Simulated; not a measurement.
## PtS2, alloy series

The parent structure is PtS2 in the CdI2 type structure (space group P-3m1, No. 164; layered, stacked along the Cartesian z axis).

```xyz
3
Lattice="3.5836 0.0000 0.0000 -1.7918 3.1035 0.0000 0.0000 0.0000 4.6564" Properties=species:S:1:pos:R:3 pbc="T T T"
Pt     0.0000     0.0000     0.0000
S      1.7918     1.0345     1.2060
S      0.0000     2.0690     3.4504
```

The other end (x = 1) is PtP2 (space group P-3m1, No. 164; a hypothetical phase, not in the database extracts checked): 14.50 Å³/atom, gap zero; this end may not be an ambient phase.

P replaces a fraction x of S; each row is one arrangement (x, atoms in the cell, starting space group or random), fully relaxed.

Level of theory: PBE-D3(BJ)/PAW, without spin-orbit coupling.

Candidates:
(a) x(P) = 0.25, 6 atoms, P3m1
(b) x(P) = 0.5, 6 atoms, P-3m1
(c) x(P) = 0.25, 6 atoms, Pm

Base values:

| Item | Value |
|---|---|
| Shortest interatomic distance | 2.395 Å |

Question: Order them by shortest interatomic distance, highest first.

Answer: (b) x(P) = 0.5, 6 atoms, P-3m1 (2.400 Å), (a) x(P) = 0.25, 6 atoms, P3m1 (2.365 Å), (c) x(P) = 0.25, 6 atoms, Pm (2.278 Å)

These are small ordered cells, not random alloys; other orderings at the same x differ. With Pt present, leaving out spin-orbit coupling can change the band edges. Whether these cells are dynamically stable was not tested. All final runs are without spin polarisation. An odd electron count without spin: Pt2PS3. A zero or small gap of PtS2 can be the functional's error rather than a property of the material.
